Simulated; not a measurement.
An input (PBE (plane waves to 420 eV, PAW, spin-orbit coupling left out)):

Input:
```yaml
crystal:
  lattice:
    - [0, 3.0626091546, 3.0626091546]
    - [3.0626091546, 0, 3.0626091546]
    - [3.0626091546, 3.0626091546, 0]
  atoms:
    - { symbol: Cd, position: [0, 0, 0] }
    - { symbol: Te, position: [0.5, 0.5, 0.5] }
basis: { ecutwfc: 420, ecutrho_ratio: 4, xc_grid: 2, fft_grid_basis: typed }
kpoints: { mp_grid: { grid: [13, 13, 13] } }
hamiltonian:
  xc: pbe
  dispersion: none
  pseudopotentials: { kind: paw }
scf: { occupations: { method: fermi_dirac, width: 0.05 }, convergence: { dr2_threshold: 0.0000000002 } }
output: { forces: true, stress: true }
checkpoint: { write: state.ck, write_every: 1000 }
```

Problem. Which symmetry and how many k-points will the program report, and about how many plane waves at Γ?

Solution. Space group Fm-3m (ITA 225) with 48 operations, k-points 84 of 2197, and 1139 plane waves at Γ.

No phonon test of stability was made. All final runs are without spin polarisation. The cell is CdTe in the rock salt structure (space group Fm-3m, No. 225). This is not the structure that CdTe has at room temperature and ambient pressure.
